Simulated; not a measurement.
Levels about the gap of amorphous IGZO (In₉Ga₉Zn₉O₃₇) (64 atoms in a cell of 808 Å³, 5.84 g/cm³; zone centre alone, so wide bands show as single levels with stretches between that a denser mesh fills), at the geometry that PBE relaxed, where it gives 1.4 GPa on a denser mesh. The participation number counts the atoms over which a state spreads; weights are charges in smoothed Voronoi cells. The levels come from a single point, so bond lengths are those of that geometry. Method of the levels: PBE, scalar-relativistic without spin-orbit coupling. Sampling: the zone centre alone; Fermi-Dirac width 0.02 eV; no spin polarisation. The cell holds one O more than InGaZnO₄. With every O counted as O²⁻ that would leave 2 holes, but an O–O bond of 1.49 Å (a peroxide group) takes them up. The level spacing at the Fermi energy is thus that of a glass with this defect and needn't be the band gap of stoichiometric IGZO. At PBE the levels at the filled edge of the gap are localised (band-tail or defect states).

A CHGNet melt-quench gave the starting glass, which DFT then relaxed. O atoms were pushed apart under 1.9 Å during the dynamics, to hinder bonds among them. The hot cell started wider than the set density and was brought back towards it in steps. It is the lowest in DFT energy of 2 quenches. It is a model cell: composition and starting density were chosen by hand, and all elements were melted together. No dispersion term was used. Its density started from a set value of 5.84 and ended at 5.84 g/cm³. The simulated quench (nominally 260 K/ps over its main leg) is rapid and tends to freeze in more defects than a deposited or slowly cooled glass has. A cell of this size samples the disorder only roughly. The volume was held where the preparation left it and the shape relaxed, at a PBE pressure of 1.4 GPa. Stress components on the final sampling reach 1.4 GPa.

| E - E(highest filled), eV | filling | participation number | largest on | weight O | weight In | weight Zn | weight Ga |
|---|---|---|---|---|---|---|---|
| -0.26 | filled | 7.8 | O, 3 neighbours | 0.89 | 0.02 | 0.07 | 0.01 |
| -0.21 | filled | 10.0 | O, 3 neighbours | 0.89 | 0.02 | 0.07 | 0.02 |
| -0.15 | filled | 16.5 | O, 3 neighbours | 0.86 | 0.02 | 0.11 | 0.01 |
| -0.15 | filled | 5.6 | O, 3 neighbours | 0.86 | 0.02 | 0.12 | 0.01 |
| -0.11 | filled | 18.7 | O, 3 neighbours | 0.86 | 0.02 | 0.11 | 0.01 |
| -0.06 | filled | 14.1 | O, 4 neighbours | 0.81 | 0.01 | 0.17 | 0.01 |
| 0.00 | filled | 4.5 | O, 3 neighbours | 0.89 | 0.02 | 0.09 | 0.01 |
| 1.05 | empty | 58.6 | In, 6 neighbours | 0.52 | 0.22 | 0.13 | 0.14 |
| 3.53 | empty | 23.8 | O, 3 neighbours | 0.67 | 0.22 | 0.08 | 0.04 |
| 3.78 | empty | 34.4 | In, 6 neighbours | 0.59 | 0.28 | 0.06 | 0.07 |
| 3.96 | empty | 27.5 | In, 6 neighbours | 0.59 | 0.25 | 0.11 | 0.06 |
| 4.06 | empty | 33.5 | In, 6 neighbours | 0.58 | 0.20 | 0.07 | 0.15 |
| 4.22 | empty | 38.3 | In, 6 neighbours | 0.58 | 0.27 | 0.08 | 0.08 |
| 4.36 | empty | 43.5 | In, 6 neighbours | 0.60 | 0.16 | 0.09 | 0.15 |

Most localised among these is the filled level at +0.00 eV, on an O atom of the peroxide group, which has 3 neighbours (O 1.49 Å, In 2.16 Å, In 2.18 Å).
